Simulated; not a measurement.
**A computed series for BaTe: pressure series**

Base system: BaTe in the rock salt structure (space group Fm-3m, No. 225).

```xyz
2
Lattice="0.0000 3.4707 3.4707 3.4707 0.0000 3.4707 3.4707 3.4707 0.0000" Properties=species:S:1:pos:R:3 pbc="T T T"
Ba     0.0000     0.0000     0.0000
Te     3.4707     3.4707     3.4707
```

Cell and atoms are relaxed at each pressure.

All numbers come from DFT with PBEsol, PAW potentials and a 420 eV plane-wave cutoff, without spin-orbit coupling.

```tsv
pressure (GPa)	band gap (eV)
-2	1.61
-1	1.53
0	1.46
0.3	1.44
0.7	1.42
3	1.27
5	1.16
7.5	?
10	0.92
```

Problem. Fit E_g = E₀ + αP + βP² to the rows shown and predict the withheld row.

Solution. Least squares on the printed values gives E₀ = 1.46 eV, α = -68.3 meV/GPa, β = 1.4 meV/GPa² (largest residual 0.00 eV); this predicts 1.03 eV, and the run gives 1.04 eV, in agreement.

With Te present, leaving out spin-orbit coupling can change the band edges. Load acts through the strain it causes; cell and atoms are relaxed under it. No phonon test of stability was made. Competing high-pressure phases were not computed.
